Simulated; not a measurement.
A zone-centre phonon calculation of TaCu3Se3S (R3m, 8 atoms in the cell) with the program.

Method: LDA (PW92), default PAW files made with PBE (plane waves).

```xyz
8
Lattice="3.9738 2.2943 3.2958 -3.9738 2.2943 3.2958 0.0000 -4.5885 3.2958" Properties=species:S:1:pos:R:3 pbc="T T T"
Ta     0.0000     0.0000     9.8828
Cu     1.9525     1.1273     1.6817
Cu    -1.9525     1.1273     1.6817
Cu     0.0000    -2.2546     1.6817
Se     0.0000     2.2692     5.7891
Se    -1.9652    -1.1346     5.7891
Se     1.9652    -1.1346     5.7891
S      0.0000     0.0000     2.3109
```

Reference input (self-consistent single point, DFT, LDA (PW92), plane waves, default PAW files made with PBE): basis.ecutwfc = 30.9 Ry; kpoints.mp_grid.grid = 5 5 5; hamiltonian.xc = lda; hamiltonian.pseudopotentials = {kind: paw} (the program's default PAW files); scf.occupations.method = fixed. This run's input differs from it in these lines:

Input:
```diff
@@ -15,3 +15,3 @@
 basis:
-  ecutwfc: 30.9 Ry
+  ecutwfc: 15.4 Ry
 kpoints:
@@ -26,6 +26,6 @@
     method: fixed
-output:
-  forces: true
-  eigenvalues: true
-  stress: true
+phonons:
+  method: dfpt
+  dielectric: true
+  rigid_motions: translations
```

Output, abridged:

```
SCF iter   1: F=—  HF=-46340.754045 eV  |F-HF|=—  |Δ(HF+E_count)|=         —  Δρ=9.27e-2  dr2=6.75e0  ethr=1.77e-3  ⟨swp⟩=4.0  Hψ=14424  notcnv=0  defer=502
all-band conjugate gradients solve this SCF's bands
preconditioner: auto → Resta (q_TF=auto, 2.563 Å⁻¹)
SCF iter   2: F=—  HF=-46335.815852 eV  |F-HF|=—  |Δ(HF+E_count)|=    4.94e0  Δρ=1.03e-1  dr2=1.38e1  ethr=1.77e-3  ⟨swp⟩=3.0  Hψ=11525  notcnv=0  defer=415
   [... lines left out ...]
SCF iter  10: F=—  HF=-46333.327859 eV  |F-HF|=—  |Δ(HF+E_count)|=   9.16e-6  Δρ=1.15e-5  dr2=2.42e-7  ethr=9.44e-10  ⟨swp⟩=2.0  Hψ=6088  notcnv=0  defer=420
SCF iter  11: F=—  HF=-46333.327859 eV  |F-HF|=—  |Δ(HF+E_count)|=   2.88e-8  Δρ=1.45e-6  dr2=5.18e-9  ethr=1.95e-10  ⟨swp⟩=2.0  Hψ=5988  notcnv=0  defer=420
SCF iter  12: F=—  HF=-46333.327859 eV  |F-HF|=—  |Δ(HF+E_count)|=   1.18e-9  Δρ=3.58e-7  dr2=4.59e-10  ethr=4.18e-12  ⟨swp⟩=2.0  Hψ=6258  notcnv=0  defer=420
SCF iter  13: F=-46333.327859 eV  HF=-46333.327859 eV  |F-HF|=7.28e-12  |Δ(HF+E_count)|=  1.24e-10  Δρ=1.19e-7  dr2=3.75e-11  ethr=1.00e-12  ⟨swp⟩=11.8  Hψ=22513  notcnv=0
SCF 1 converged in 13 iterations: F = -46333.327859 eV  dr2 = 3.75e-11
DFPT response loops at Γ: preconditioner auto → none (the input reference at scf.mixing.eps_inf says where Resta's filter doesn't serve); β = 0.50 …
── the response to a field inside a basis, on 8×8×8 k-points: an SCF that follows is theirs, and a resumed run solves both again ──
Crystal: 8 atoms, lattice volume = 180.287 Å³
Bands: 63, of which v1, the nominal top of the filled ones, is band 62 counted from 1 (61 counted from 0)
k-points: 60 of 512 (time reversal used)
Initial density: handed on by an earlier stage of this run
Initial wavefunctions: pseudopotential atomic-orbital guess (no wavefunctions were taken with the density)
Eigensolver: Dense (60 Hₖ)
   [... lines left out ...]
Free energy (F): -46333.327859 eV
Fermi energy:    7.127677 eV
   [... lines left out ...]
         73.32      1             0.0000
         77.14      1             0.0017
         77.16      1             0.0015
   [... 18 lines left out ...]
  optical modes at Γ + LO–TO along q̂ = [0.0000, 0.0000, 1.0000]:
      ω (cm⁻¹)  modes    IR ((D/Å)²/amu)
         73.32      1             0.0000
         77.14      2             0.0035
        104.26      1             0.0014
   [... 11 lines left out ...]
```

The run's two SCF calculations took 24 iterations in all, 13 of them in the first.

Summary of the result:
Free energy E − TS (on the zero of these files): -46333.3279 eV
Top of the valence band (on the code's own zero): 7.13 eV
Gap on the k-point mesh: 1.89 eV
Zone-centre frequencies (cm⁻¹; negative means imaginary): 0, 0, 0, 73, 77, 77, 104, 115, 115, 131, 131, 137, 162, 162, 168, 169, 173, 173, 228, 228, 250, 272, 272, 387
ε∞ from the field response on 8×8×8 k-points (xx, yy, zz): 6.60, 6.60, 6.49
Born charges, also on 8×8×8 k-points (mean of the diagonal, e): Ta 1.48, Cu 0.42, Cu 0.42, Cu 0.42, Se -0.66, Se -0.66, Se -0.66, S -0.78

The starting cell comes from a database of computed structures (which also holds hypothetical and non-ambient phases and stackings), without a prior relaxation at this level. Its lattice was rescaled by up to half a per cent. Spin-orbit coupling is off. The cutoff lies far below the one recommended for these files, and the results are not converged with it: at 30.9 Ry the same cell has a free energy of -46372.88 eV and a gap of 1.73 eV. The frequencies show what so low a cutoff gives and are no prediction for the material. The frequencies listed for the zone centre hold no LO-TO term.

Cost on one core of a shared machine: roughly 20 min.
